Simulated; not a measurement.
# Ba3SiO, pressure series

Base system: Ba$_{3}$SiO in the anti-perovskite structure (space group Pm-3m, No. 221; a = 5.290 Å; a cell from a computed database, its experimental status unchecked).

Cell and atoms are relaxed at each pressure.

Calculations: PBEsol (PAW, no spin-orbit coupling).

Notes on the quantities. enthalpy: H = E + PV relative to the base's energy.

```tsv
change	enthalpy	volume per atom
base	–	29.60 Å³
pressure −2 GPa	-0.38 eV/atom	31.15 Å³
pressure −1 GPa	-0.19 eV/atom	30.32 Å³
pressure 0.3 GPa	+0.06 eV/atom	…
pressure 0.7 GPa	+0.13 eV/atom	…
pressure 1.5 GPa	+0.27 eV/atom	…
pressure 3 GPa	+0.54 eV/atom	…
pressure 5 GPa	+0.88 eV/atom	26.95 Å³
pressure 7.5 GPa	+1.29 eV/atom	25.97 Å³
pressure 10 GPa	+1.69 eV/atom	25.15 Å³
```

### Question
What belongs in the blanks?

### Answer

- pressure 0.3 GPa, volume per atom: 29.41 Å³
- pressure 0.7 GPa, volume per atom: 29.16 Å³
- pressure 1.5 GPa, volume per atom: 28.67 Å³
- pressure 3 GPa, volume per atom: 27.87 Å³

Load acts through the strain it causes; cell and atoms are relaxed under it. No phonon test of stability was made. Competing high-pressure phases were not computed. All final runs are without spin polarisation.
